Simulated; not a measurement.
The parent structure is SnO (space group P4/nmm, No. 129; layered, stacked along the Cartesian z axis).

```
CELL_PARAMETERS angstrom
      3.83709     0.00000     0.00000
      0.00000     3.83709     0.00000
      0.00000     0.00000     4.75881
ATOMIC_POSITIONS crystal
  Sn 0.50000 0.00000 0.75657
  Sn 0.00000 0.50000 0.24343
  O  0.50000 0.50000 0.00000
  O  0.00000 0.00000 0.00000
```

Cartesian axes are those of the cell as printed.

All numbers come from PBE-D3(BJ) (PAW, scalar-relativistic without spin-orbit coupling).

Base values:

| Property | Result |
|---|---|
| Band gap | zero |

Now apply this change: a pure shear with ε_xz = ε_zx = 0.0100, atoms relaxed at fixed cell.

Question: What does the calculation give for the band gap after the change?

Answer: The band gap remains zero.

Question: Estimate the effect on the energy relative to the base.

Answer: The energy rises by 0.6 meV/atom.

The cells carry an imposed strain or load. Whether these cells are dynamically stable was not tested. All final runs are without spin polarisation. The zero or small gap of SnO can change with the level of theory.
